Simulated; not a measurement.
End structure of the (10-10) surface of MoP in its 1x1 cell (cut with top plane P, bottom plane Mo), outermost plane spacing 0.94 Å in the ideal cut:

```
CELL_PARAMETERS angstrom
      3.19287     0.00000     0.00000
      0.00000     3.24227     0.00000
      0.00000     0.00000    28.50000
ATOMIC_POSITIONS crystal
  Mo 0.00000 0.50000 0.29370
  P  0.50000 0.00000 0.31661
  Mo 0.00000 0.00000 0.38340
  P  0.50000 0.50000 0.41718
  Mo 0.00000 0.50000 0.48346
  P  0.50000 0.00000 0.51596
  Mo 0.00000 0.00000 0.58157
  P  0.50000 0.50000 0.61447
  Mo 0.00000 0.50000 0.67847
  P  0.50000 0.00000 0.71518
```

Slab: 10 atoms, Mo5P5, 12.2 Å thick at the start; k 12x12x1, smearing 0.1 eV, dipole-corrected; all atoms relaxed; symmetry of the start imposed; no spin, no spin-orbit, no U.

Predict the surface energy (mean of two unlike faces) from PBE.

2.11 J/m²

What is the computed work function of the top face (PBE)?

5.28 eV
